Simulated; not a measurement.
Effect of Li interstitial (started 1.83 Å from the nearest host atom), symmetric start on CdO

The parent structure is an 8-atom supercell of CdO in the rock salt structure (space group Fm-3m, No. 225; a = 4.690 Å) at its relaxed geometry.

Perturbation: a neutral Li interstitial (started 1.83 Å from the nearest host atom), symmetric start, atoms relaxed at fixed cell.

The values are results of PBEsol (plane waves to 420 eV, PAW, without spin-orbit coupling), not measurements. Settings: 5×5×5 k-points, 0.05 eV Fermi–Dirac smearing.

| quantity | base | changed | shift |
|---|---|---|---|
| pressure | 0.0 GPa | 13.9 GPa | +13.9 GPa |
| largest displacement of a host atom from its site in the perfect cell | – | 0.24 Å | – |
| final site of the added atom | – | 4 O at 1.84 Å (tetrahedral) | – |

In so small a cell the defect repeats every few ångströms: this is an ordered compound, not a dilute defect. A case with no gap was solved on a k-mesh chosen for an insulator, which is coarse for it. The Li atom started off the centre of the tetrahedral site (space group Cmm2) and relaxed onto the centre, which raised the symmetry to P-43m. Distortions that break the symmetry of the start were not tested in this run. All final runs are without spin polarisation. The defect cell is not spin-polarised.

The program is a quantum-chemistry and plane-wave code.
